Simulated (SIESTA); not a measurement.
Worked example: self-consistent single point of RuAl (Pm-3m, 2 atoms in the cell) in SIESTA.

Method of the run: GGA PBE, numerical atomic orbitals TZP, PseudoDojo PBE standard norm-conserving potentials (rewritten from UPF to PSML) (SIESTA 5.4.2).

The change in words: lattice scaled by 0.98. Reference geometry:
```yaml
crystal:
  lattice:
    - [2.99150, 0.00000, 0.00000]
    - [0.00000, 2.99150, 0.00000]
    - [0.00000, 0.00000, 2.99150]
  atoms:
    - { symbol: Al, position: [0.50000, 0.50000, 0.50000] }
    - { symbol: Ru, position: [0.00000, 0.00000, 0.00000] }
```

Reference input (self-consistent single point, DFT, GGA PBE, numerical atomic orbitals TZP, PseudoDojo PBE standard norm-conserving potentials (rewritten from UPF to PSML)): XC.functional = GGA; XC.authors = PBE; potentials = PseudoDojo PBE standard; PAO.BasisSize = TZP; PAO.EnergyShift = 0.01 Ry; MeshCutoff = 300 Ry; kgrid.MonkhorstPack = 9 9 9; OccupationFunction = MP; OccupationMPOrder = 0; ElectronicTemperature = 272 meV; MaxSCFIterations = 150; SCF.Mixer.Method = Broyden. This run's input differs from it in these lines:

```diff
@@ -12,5 +12,5 @@
 %block LatticeVectors
-     2.991495000    0.000000000    0.000000000
-     0.000000000    2.991495000    0.000000000
-     0.000000000    0.000000000    2.991495000
+     2.931665000    0.000000000    0.000000000
+     0.000000000    2.931665000    0.000000000
+     0.000000000    0.000000000    2.931665000
 %endblock LatticeVectors
```

Output (repeated stretches shortened):

```
        iscf     Eharris(eV)        E_KS(eV)     FreeEng(eV)     dDmax    Ef(eV) dHmax(eV)
   scf:    1    -2775.598945    -2806.273377    -2806.314019  1.336072 -3.326476 15.190355
   scf:    2    -2814.528910    -2810.740343    -2810.776396  0.197712 -4.038936  9.990322
   scf:    3    -2814.732243    -2814.010634    -2814.069407  0.276880 -5.468358  0.253310
   scf:    4    -2814.017012    -2814.016730    -2814.074831  0.012144 -5.411694  0.355088
   scf:    5    -2814.027582    -2814.022792    -2814.081775  0.052672 -5.450801  0.046516
   [... 3 lines left out ...]
   scf:    9    -2814.022836    -2814.022821    -2814.081788  0.000406 -5.453528  0.043447
   scf:   10    -2814.022837    -2814.022834    -2814.081830  0.001538 -5.458471  0.018879
   scf:   11    -2814.022805    -2814.022824    -2814.081842  0.000505 -5.461967  0.000129
   scf:   12    -2814.022827    -2814.022825    -2814.081842  0.000037 -5.462024  0.000046
SCF Convergence by DM+H criterion
max |DM_out - DM_in|         :     0.0000366853
max |H_out - H_in|      (eV) :     0.0000456401
SCF cycle converged after 12 iterations

Using DM_out to compute the final energy and forces

siesta: E_KS(eV) =            -2814.0228

siesta: E_KS - E_eggbox =     -2814.0228

siesta: Atomic forces (eV/Ang):
     1    0.000000    0.000000    0.000000
     2    0.000000   -0.000000   -0.000000
   Tot    0.000000   -0.000000    0.000000
   Max    0.000000
   Res    0.000000    sqrt( Sum f_i^2 / 3N )
   Max    0.000000    constrained

Stress tensor Voigt[x,y,z,yz,xz,xy] (kbar):     -161.22     -161.22     -161.22       -0.00       -0.00        0.00
(Free)E + p*V (eV/cell)    -2811.5463
Target enthalpy (eV/cell)    -2814.0818

siesta: Program's energy decomposition (eV):
siesta: FreeEng =     -2814.081842

   [... lines left out ...]
siesta:    -0.100629    0.000000   -0.000000
siesta:     0.000000   -0.100629    0.000000
siesta:    -0.000000   -0.000000   -0.100629

siesta: Cell volume =         25.196663 Ang**3

siesta: Pressure (static):
siesta:                Solid            Molecule  Units
siesta:           0.00109598          0.00109598  Ry/Bohr**3
siesta:           0.10062864          0.10062864  eV/Ang**3
siesta:         161.22485330        161.22485330  kBar
```

The run converged in 12 iterations. Against the reference run the free energy rises by 40.6 meV/atom and the pressure goes from 1.18 to 16.12 GPa.

The starting cell has typed, rounded lattice constants, without a prior relaxation at this level. Its lattice was rescaled by a random factor within 2.5 % of one. For this run, on top of that: lattice scaled by 0.98. Spin polarisation is off. Values carry the incompleteness of an atom-centred basis. With a pressure of about 16 GPa the cell is away from its equilibrium volume at this level.

Cost on one core of a shared machine: roughly 50 s.
